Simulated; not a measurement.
Point defect C on the S site + 1 H in monolayer 1H MoS2

Computed with PBE, PAW (plane waves to 420 eV). Details: 48-site cell; 3×3×1 Γ-centred k-points; start: the S site; H antibonding at the neighbour; not converged in cell size.

Neighbours after relaxation, in Å: of the C atom: Mo 2.03, Mo 2.04, Mo 2.04, S 2.68; of the H atom: Mo 1.85, Mo 1.85, Mo 1.93.

The name describes the start; the neighbours show where the atoms ended.

```csv
charge,moment (μB),point group,largest move off a lattice site (Å)
0,1.0,Cs,0.62
```

Point groups are those of the whole cell at tolerances of 0.03 and 0.1 Å ("near" where only the looser one holds); none is given for unsettled states.

Not the lowest form: the same atoms on another site or from another start ended lower, by 2.02 eV at charge 0.
